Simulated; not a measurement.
**Worked sum: energy of one form of WO3 over another**

This concerns the energy of one form of WO3 over another. The value is E(A) − E(B), in meV per atom.

A: WO3 (P2₁/c), 16 atoms in the cell; this is a cell whose start was taken from, or built on, an entry of a structure database, and that this text hasn't matched to a measured one; spin state with PBE: run without spin.
```
CELL_PARAMETERS angstrom
      0.00000    -5.36166     0.00000
     -5.38239     0.00000    -0.06318
      0.11298     0.00000    -7.87369
ATOMIC_POSITIONS crystal
  W  0.72935 0.25082 0.28190
  W  0.27065 0.74918 0.71810
  W  0.22935 0.74918 0.21810
  W  0.77065 0.25082 0.78190
  O  0.99111 0.50939 0.76632
  O  0.00889 0.49061 0.23368
  O  0.49111 0.49061 0.73368
  O  0.50889 0.50939 0.26632
  O  0.27961 0.74963 0.99621
  O  0.72039 0.25037 0.00379
  O  0.77961 0.25037 0.50379
  O  0.22039 0.74963 0.49621
  O  0.99676 0.99667 0.23378
  O  0.00324 0.00333 0.76622
  O  0.49676 0.00333 0.26622
  O  0.50324 0.99667 0.73378
```

B: WO3 (P4/nmm), 8 atoms in the cell; spin state with PBE: run without spin.
```
WO3
1.0
    0.00000     0.00000     4.01369
    5.34326     0.00000     0.00000
    0.00000     5.34326     0.00000
W O
2 6
Cartesian
  2.67163   0.00000   3.73906
  0.00000   2.67163   0.27464
  2.67163   0.00000   1.98721
  0.00000   2.67163   2.02649
  1.33581   1.33581   0.00000
  1.33581   4.00744   0.00000
  4.00744   4.00744   0.00000
  4.00744   1.33581   0.00000
```

The program with PAW potentials; structures come from PBE relaxations, nuclei static, no net charge. The program runs with its default PAW set. Other levels take these structures. The lattices are those relaxed with PBE, so at other levels the solids can be strained, which adds to the spread. A dispersion term (D3(BJ), or D4 for r2SCAN) was computed beside these levels and is taken off wherever the name lacks it. Spin-orbit coupling is left out. No Hubbard U is applied.

Total energies of the cells in eV, at zero smearing width. They compare only within one column; the weights balance every element.

| cell | atoms | weight | PBE | LDA |
|---|---|---|---|---|
| A: WO3 (P2₁/c) | 16 | +1 | -48353.62034 | -47186.66128 |
| B: WO3 (P4/nmm) | 8 | −2 | -24176.77922 | -23593.29154 |

PBE: (-48353.62034) − 2 × (-24176.77922) = -0.062 eV; dividing by 16 atoms gives -4 meV/atom.

LDA: (-47186.66128) − 2 × (-23593.29154) = -0.078 eV; dividing by 16 atoms gives -5 meV/atom.

What follows from the PBE value: Against the thermal energy at 300 K, k_BT = 25.9 meV, the difference of 3.9 meV per atom is 0.15 k_BT. To turn the order at 1000 K, where k_BT = 86.2 meV, the higher one would need 0.045 k_B per atom more entropy.
